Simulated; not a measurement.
How far PBE and r2SCAN part for VN, tensor shear ε_xy = +0.93 %

Take VN in the rock salt structure (space group Fm-3m, No. 225; a = 4.118 Å; relaxed with 0.1 eV smearing) as the base. Axes: x, y, z lie along the cube axes.

(Cell as relaxed with PBE.)

Levels (PAW): PBE (420 eV, no spin-orbit coupling); r2SCAN (500 eV, scalar-relativistic without spin-orbit coupling).

Each level relaxes its own structure.

```tsv
base	PBE	r2SCAN
volume per atom	8.73 Å³	8.72 Å³
lattice parameter a	7.782 bohr	7.779 bohr
band gap	zero	zero
largest site moment	0.00 μB	0.65 μB
```

It is then changed as follows: a pure shear with ε_xy = ε_yx = 0.0093, atoms relaxed at fixed cell.

```tsv
quantity	PBE	r2SCAN
energy relative to the base (free energy F)	+1.2 meV/atom	+0.9 meV/atom
stress (xx, yy, zz, yz, xz, xy; compression positive)	(0.1, 0.1, -0.1, 0.0, 0.0, -2.3) GPa	(0.4, 0.4, 0.0, 0.0, 0.0, -1.7) GPa
shortest interatomic distance	3.891 bohr	3.889 bohr
band gap	zero	zero
```

PBE's energy relative to the base lies 0.3 meV/atom above r2SCAN's; the two agree on the band gap. Neither level is exact; r2SCAN is the comparison here, not a measurement.

The magnetic state is the one reached from the starting moments; the real material's order can differ, and small cells can't hold many antiferromagnetic ones. The cells carry an imposed strain or load. Stability against distortions was not tested. Under PBE the base lost its seeded moments, while under r2SCAN it stays ferromagnetic, so the differences above mix functional and magnetic state. r2SCAN's moment and cell also depend on the settings: relaxed with 0.05 eV smearing and a coarser k-mesh, the base has 0.30 μB on V and a = 4.103 Å. Spin-polarised in the final run: r2SCAN tensor shear ε_xy = +0.93 % and r2SCAN base; the other runs are not.
